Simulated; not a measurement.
System: Cu(111), 3 layers in a 7.6 x 7.6 Å surface cell, sampled on 4x4x1. Geometries come from PBE-D3(BJ) (plane waves to 420 eV, PAW). The slab states were run without spin polarisation. No Hubbard U. Energies are electronic; tops by NEB or saddle search, between relaxed ends that need not be the lowest states, on an unconverged cell and mesh. The program's default check of the saddle order raised no doubt, which doesn't prove first order.

Consider this step: SiH3 dissociates at its Si-H bond, H on Cu and Si on Cu (ending with Cu(15)-H(a1), Cu(18)-Si(a0), Cu(21)-H(a1), Cu(24)-H(a1)).

Question: The k mesh is made denser (doubled along each surface axis, or two more points from three on) for single points on the same geometries. What does that buy, and at what cost?

Answer: The barrier goes from 0.34 eV to 0.33 eV and the reaction energy from +0.10 eV to +0.08 eV, for roughly 2.1 times the cost of a single point.
